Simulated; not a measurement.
A periodic model of amorphous Si44O63N22 on silicon (001): The first 72 atoms are the crystal; the cell repeats, so the film has two interfaces. The lateral cell is the crystal's; the film's thickness and make-up were set by hand, and it can trade atoms with the crystal's faces.

The film was packed at random, melted and quenched by ab initio MD while the crystal's atoms were held, annealed with the faces free, and all was then relaxed with DFT. The hot cell started wider than the set density and was brought back towards it in steps. It is a model cell: composition and starting density were chosen by hand. No dispersion term was used.

```
CELL_PARAMETERS angstrom
     10.94000     0.00000     0.00000
      0.00000    10.94000     0.00000
      0.00000     0.00000    27.47862
ATOMIC_POSITIONS crystal
  Si 0.03705 0.18564 0.01552
  Si 0.19934 0.01706 0.01551
  Si 0.00758 0.74685 0.01047
  Si 0.21380 0.52664 0.01082
  Si 0.50533 0.23285 0.01433
  Si 0.71941 0.03157 0.99893
  Si 0.49093 0.75317 0.02057
  Si 0.70035 0.54682 0.00203
  Si 0.11294 0.36876 0.05515
  Si 0.35903 0.11938 0.05872
  Si 0.10749 0.87414 0.06680
  Si 0.35456 0.62692 0.06298
  Si 0.61425 0.38818 0.05535
  Si 0.86710 0.11190 0.05806
  Si 0.62238 0.88921 0.05771
  Si 0.85917 0.63107 0.05277
  Si 0.97785 0.99257 0.11386
  Si 0.23995 0.25076 0.10822
  Si 0.98376 0.49719 0.10280
  Si 0.23850 0.75169 0.11339
  Si 0.49074 0.00306 0.10842
  Si 0.74267 0.25400 0.10348
  Si 0.48620 0.49949 0.10885
  Si 0.74154 0.75495 0.10687
  Si 0.11260 0.12240 0.15733
  Si 0.36758 0.36945 0.15931
  Si 0.11320 0.61568 0.15654
  Si 0.37089 0.87632 0.15948
  Si 0.61705 0.13015 0.15611
  Si 0.86563 0.37536 0.15529
  Si 0.61424 0.62666 0.15591
  Si 0.85882 0.86915 0.16304
  Si 0.99036 0.25045 0.20566
  Si 0.24271 0.00032 0.20752
  Si 0.99202 0.74062 0.20660
  Si 0.24381 0.49529 0.20829
  Si 0.49310 0.24607 0.20956
  Si 0.73391 0.00266 0.20927
  Si 0.49439 0.75001 0.20791
  Si 0.73803 0.49704 0.20472
  Si 0.12136 0.36414 0.25678
  Si 0.36866 0.11824 0.26015
  Si 0.12069 0.86654 0.25438
  Si 0.37396 0.62201 0.25719
  Si 0.61803 0.37394 0.25771
  Si 0.86205 0.13253 0.25632
  Si 0.61269 0.87402 0.25978
  Si 0.86454 0.61908 0.25388
  Si 0.99624 0.00175 0.29824
  Si 0.25178 0.24874 0.31068
  Si 0.98512 0.48562 0.30056
  Si 0.24301 0.73924 0.30662
  Si 0.48196 0.98541 0.31295
  Si 0.73415 0.24819 0.31084
  Si 0.50978 0.50900 0.30843
  Si 0.75099 0.75057 0.30416
  Si 0.12409 0.10262 0.35323
  Si 0.38379 0.38690 0.35750
  Si 0.11154 0.60283 0.34887
  Si 0.36810 0.84228 0.36490
  Si 0.61292 0.10851 0.36024
  Si 0.87446 0.37287 0.35764
  Si 0.65690 0.61895 0.35938
  Si 0.87319 0.88614 0.34912
  Si 0.97241 0.20890 0.39535
  Si 0.20559 0.94561 0.40712
  Si 0.99162 0.74465 0.38964
  Si 0.24245 0.50264 0.40424
  Si 0.49816 0.24944 0.40612
  Si 0.76434 0.00179 0.40871
  Si 0.51740 0.71735 0.41062
  Si 0.81709 0.52716 0.41640
  Si 0.48180 0.98354 0.65429
  Si 0.57983 0.79195 0.85555
  Si 0.14281 0.18511 0.56427
  Si 0.41732 0.39739 0.93301
  Si 0.66251 0.01787 0.90510
  Si 0.98862 0.88107 0.90915
  Si 0.11588 0.46484 0.75297
  Si 0.72705 0.60775 0.54808
  Si 0.96941 0.51870 0.60195
  Si 0.65774 0.56400 0.91596
  Si 0.75175 0.39348 0.74265
  Si 0.42083 0.01272 0.88197
  Si 0.00493 0.00413 0.55236
  Si 0.26510 0.84912 0.70284
  Si 0.81354 0.32935 0.84584
  Si 0.48886 0.53757 0.49668
  Si 0.70948 0.66347 0.76608
  Si 0.28660 0.24373 0.72447
  Si 0.95034 0.52983 0.49613
  Si 0.66374 0.84846 0.49176
  Si 0.28936 0.86929 0.95430
  Si 0.32033 0.11468 0.48247
  Si 0.18381 0.54580 0.58994
  Si 0.37034 0.11277 0.78665
  Si 0.55343 0.19007 0.70995
  Si 0.00606 0.18265 0.90672
  Si 0.56188 0.21297 0.83030
  Si 0.87779 0.68793 0.84691
  Si 0.17504 0.68040 0.92765
  Si 0.94652 0.27079 0.50138
  Si 0.71026 0.39253 0.46503
  Si 0.27123 0.37636 0.50146
  Si 0.31710 0.83926 0.81617
  Si 0.01034 0.53413 0.85539
  Si 0.17823 0.71334 0.47423
  Si 0.13889 0.31698 0.63429
  Si 0.50732 0.47396 0.77535
  Si 0.34824 0.60918 0.74709
  Si 0.44551 0.93448 0.55260
  Si 0.77176 0.68924 0.65199
  Si 0.20645 0.40719 0.90737
  Si 0.64313 0.81567 0.60284
  Si 0.32512 0.74641 0.54258
  Si 0.93785 0.45135 0.69540
  O  0.21482 0.35282 0.75412
  O  0.26429 0.63155 0.43751
  O  0.21041 0.40297 0.44792
  O  0.43695 0.64384 0.53202
  O  0.83069 0.32492 0.78566
  O  0.90248 0.22106 0.86731
  O  0.24736 0.68292 0.58954
  O  0.15032 0.03462 0.57469
  O  0.67735 0.87745 0.88539
  O  0.38681 0.18556 0.43794
  O  0.29347 0.97508 0.91012
  O  0.05826 0.63892 0.49381
  O  0.58683 0.65091 0.99880
  O  0.87818 0.67214 0.41663
  O  0.62693 0.15025 0.00350
  O  0.30018 0.97823 0.78841
  O  0.42248 0.02760 0.50722
  O  0.62255 0.75154 0.79957
  O  0.52823 0.13308 0.76909
  O  0.18514 0.22761 0.67880
  O  0.54675 0.46141 0.92177
  O  0.72371 0.69340 0.70745
  O  0.05233 0.46069 0.80615
  O  0.78141 0.83187 0.63137
  O  0.10963 0.81965 0.43150
  O  0.41925 0.58477 0.80087
  O  0.53689 0.84327 0.64248
  O  0.42430 0.83225 0.97652
  O  0.59573 0.31379 0.44505
  O  0.52083 0.03227 0.92540
  O  0.95234 0.84170 0.96579
  O  0.22606 0.48090 0.53945
  O  0.89228 0.82829 0.86799
  O  0.36982 0.74304 0.72237
  O  0.66723 0.31300 0.85457
  O  0.63547 0.49823 0.51555
  O  0.19905 0.58780 0.74500
  O  0.01360 0.39949 0.51886
  O  0.57433 0.67393 0.89180
  O  0.49561 0.34028 0.79981
  O  0.96454 0.20812 0.96252
  O  0.33929 0.37425 0.88215
  O  0.44672 0.27017 0.96122
  O  0.89662 0.59175 0.65351
  O  0.84717 0.68799 0.78779
  O  0.10386 0.79140 0.89699
  O  0.21949 0.01827 0.45965
  O  0.22582 0.44438 0.63199
  O  0.65970 0.29715 0.71633
  O  0.73010 0.71496 0.50710
  O  0.65489 0.09612 0.85319
  O  0.12277 0.28068 0.90029
  O  0.01616 0.24604 0.45022
  O  0.43259 0.49929 0.72228
  O  0.54498 0.81205 0.45587
  O  0.85546 0.12205 0.40711
  O  0.35967 0.96126 0.68892
  O  0.41825 0.40818 0.49980
  O  0.41830 0.01546 0.60060
  O  0.01702 0.02909 0.90182
  O  0.49665 0.58245 0.44055
  O  0.42038 0.26136 0.69871
  O  0.79833 0.29975 0.49662
  N  0.67113 0.65242 0.60352
  N  0.13589 0.54347 0.89256
  N  0.44872 0.87532 0.84977
  N  0.58689 0.07935 0.67291
  N  0.91765 0.06156 0.65313
  N  0.87276 0.55374 0.55394
  N  0.87228 0.12205 0.67960
  N  0.25085 0.22556 0.51943
  N  0.86787 0.46340 0.87335
  N  0.28532 0.45955 0.96055
  N  0.98929 0.38732 0.64048
  N  0.99131 0.16455 0.54236
  N  0.01887 0.05922 0.77968
  N  0.59815 0.88362 0.54934
  N  0.11338 0.64122 0.98529
  N  0.41695 0.14254 0.84617
  N  0.67645 0.32942 0.60360
  N  0.75216 0.94816 0.46452
  N  0.96065 0.97968 0.77143
  N  0.61242 0.26248 0.58784
  N  0.78296 0.57048 0.87582
  N  0.66216 0.51212 0.76708
```

Calculation: PBE, scalar-relativistic without spin-orbit coupling (plane waves to 420 eV, PAW). Sampling: a 2×2×1 Γ-centred mesh; Fermi-Dirac width 0.05 eV; no spin polarisation. On the 2D mesh stress components reach 1.1 GPa and force components 0.10 eV/Å. The crystal spans z = 27.4 to 11.4 Å across the cell's face (c = 27.5 Å).

The quench (nominally 580 K/ps over its main leg) was far faster than any real one, so the model tends to hold more defects than a real film. One small periodic cell is one sample of the glass; other quenches scatter about these values.

log10 of the states by slice (weights in the atoms' Voronoi cells, binned by the atoms' height, so slices without atoms are blank; states per eV and 1 Å slice, plus 0.01; Gaussian width 0.15 eV), x = z in Å, y = E - EF in eV:

```
|%%%*%%%*%%####%%%%%*%%+*#*#|
|%%%*%%%*%%###*##*%%*%#*+***|
|%%%*%%%#%%###*#*+#%*#*#+***|
|%%%*@@%#@%###*%*+*#+**#+***|
|%%%*%%%*%%##*+*=-==:=-==***|
|###+%%#*%%##*+=:.:: ..:=++*|
|###+###*###*+==:-=+.=-:=***|
|##*+##*+##**===-+*#-*+-+*#*|
|*++-**+=*++=-:::-=*:=-:-=+=|
|---:===:--:.      .     .:.|
|    .                      |
|==-:=-=:-=---.           .-|
|**+=*+*=+*+++-.        -:-+|
|*#*=***=*#+**=- ..=.:--#+++|
|#%*+##*+##+*#*+:==%+==*#***|
|#%#*#%#+#%*##**-=+%*=+#****|
|%%%*%%%*%%##%**=-+%*=+#****|
|%%%*%%%*%%###+#+-+%+=+**#*#|
|%%%*%%%*%%###+#+-*%+++**###|
|%@%#%%%*@%###*#++**+#*#####|
|%@%#%%%#@@###*%+##**##%%###|
|%%%#@@%#@%###*@*%#*##%%%%##|
|%%%*@%%#@%####@######%#%%##|
|#%%*%%%*%%####%*#%#%#@#@%##|
|#%%*%%%#%%####%##%%##%*@@##|
|#%%*%%%*%%#%%%@##%@#%@*@@##|
|%%%*%%%*%%#%@@@%#%@%%@#@@%%|
|%%#*%%#*%%#@@@@%#%%%@@#@@%%|
|%##+##*+###@@@@##%%@%@#@@%%|
|%#*+##*+###@@@%%#%%%%@#@@%%|
|%#*+#**+###%@@@%#%%%%@#@@%%|
|%#*+***+##%%@@@%#%%@%@#@@%%|
|%#*+##*+###%@@%%%%%%%@#@@%%|
|%#*+##*+###%%%%%%%%%%@#@@%%|
|%##+###+###@%@%##@%#%@#%@%%|
```
Scale: ten equal steps from -2.000 (start of ' ') to 1.060 (end of '@'), in the order ' .:-=+*#%@'; x runs from 0.509 to 27.0, y from -6.00 (bottom) to 2.50 (top).

The film has filled gap states; no band offsets are read from this model.
